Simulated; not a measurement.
# Effect of biaxial strain +0.50 %, plane normal [001], relaxed out of plane on LiCl

Take LiCl in the rock salt structure (space group Fm-3m, No. 225; a = 5.1504 Å) as the base. Axes: x, y, z lie along the cube axes.

Now apply this change: biaxial strain +0.50 %, plane normal [001], relaxed out of plane (Cartesian); in-plane vectors clamped, the third vector and the atoms free.

The values are results of PBE, scalar-relativistic without spin-orbit coupling, not measurements. k-mesh 11×11×11 (Γ-centred); smearing 0.05 eV (Fermi–Dirac).

```json
[
 {"quantity": "volume per atom", "base": "17.08 Å³", "changed": "17.18 Å³", "shift": "+0.10 Å³"},
 {"quantity": "space group", "base": "Fm-3m (No. 225)", "changed": "I4/mmm (No. 139)", "shift": "–"},
 {"quantity": "shortest interatomic distance", "base": "2.575 Å", "changed": "2.564 Å", "shift": "-0.011 Å"},
 {"quantity": "energy relative to the base (free energy F)", "base": "0 meV/atom", "changed": "+0.1 meV/atom", "shift": "+0.1 meV/atom"},
 {"quantity": "band gap", "base": "6.26 eV", "changed": "6.22 eV", "shift": "-0.04 eV"},
 {"quantity": "gap character", "base": "direct at Γ", "changed": "direct at Γ", "shift": "–"},
 {"quantity": "electron mass", "base": "0.47 mₑ (at Γ)", "changed": "0.47 mₑ (at Γ)", "shift": "–"},
 {"quantity": "valley order (the lowest conduction-band minima on the path, energy above the VBM, named in the base's zone)", "base": "Γ 6.26 eV; L along ⟨111⟩ 6.73 eV", "changed": "Γ 6.22 eV; L along [1-1-1] 6.72 eV", "shift": "–"},
 {"quantity": "out-of-plane strain", "base": "–", "changed": "-0.42 %", "shift": "–"},
 {"quantity": "mean in-plane stress (compression positive)", "base": "–", "changed": "-0.3 GPa", "shift": "–"}
]
```

Final structure (turned so that z lies along the plane normal):

```xyz
2
Lattice="3.6601 0.0000 0.0000 0.0000 3.6601 0.0000 1.8300 -1.8300 2.5645" Properties=species:S:1:pos:R:3 pbc="T T T"
Li     0.0000     0.0000     0.0000
Cl     1.8300     1.8300     0.0000
```

Cost of the whole job for the changed cell (relaxation, final SCF and bands): around 16 core-seconds (rough).

Masses are band curvatures over ±0.01 Å⁻¹ around the edge. Stability against distortions was not tested. k-point labels follow each cell's own Brillouin zone.
